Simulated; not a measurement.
Time series of an NVE run of composition SiGe, cell Si32Ge32, held well above this temperature first, at a temperature that wasn't checked against the liquidus, so perhaps supercooled [in the run: it was liquid; density 3.86 g/cm³]. Level of theory: PBE (plane waves, PAW). Free energies are counted from the first row's. On the run's last frame a denser k-mesh moved the forces by 0.089 eV/Å rms, the static pressure by 0.09 GPa and the free energy by 7 meV/atom, which is about how far such values are converged.

```
t (fs)  F − F0 (eV)  E_kin (eV)  P (GPa)
------  -----------  ----------  -------
0.0           0.000      13.746     0.39
238.0         1.067      12.684    -0.82
476.0         0.709      13.040    -0.65
714.0         0.619      13.130     0.13
952.0         0.169      13.578    -1.22
1190.0        0.954      12.797     0.90
1428.0        2.408      11.341     1.05
1666.0        1.732      12.017    -0.32
1904.0       -0.257      14.003     0.40
2142.0        0.153      13.595     0.62
2380.0        0.881      12.870     0.99
2618.0        1.188      12.557     0.16
2856.0        1.580      12.171    -0.15
3094.0       -0.301      14.047    -0.30
3332.0        1.578      12.172     0.38
3570.0        0.187      13.560    -0.51
3808.0        0.528      13.221    -0.90
4046.0        1.454      12.294     0.36
4284.0        1.070      12.677    -2.17
4522.0       -0.154      13.900     0.18
4760.0        1.830      11.918     0.27
4998.0       -0.675      14.422    -1.50
5236.0        0.447      13.297     0.17
5474.0        0.862      12.884     0.52
5712.0        1.017      12.731    -0.30
5950.0        1.928      11.819    -0.52
6188.0        1.045      12.701    -0.01
6426.0        1.449      12.299     0.34
6664.0        1.486      12.264     0.04
6902.0        1.900      11.848    -0.26
7140.0       -1.198      14.939     0.08
```

**Question.** Estimate the mean temperature and pressure of the run and judge its energy conservation.

**Answer.** With 3N − 3 = 189 degrees of freedom, T = 2⟨E_kin⟩/((3N − 3)k_B) = 1596 ± 10 K over all steps; mean pressure -0.17 ± 0.05 GPa; F + E_kin drifts by -0.01 meV/atom per ps, negligible against the kinetic energy of about 0.2 eV/atom.
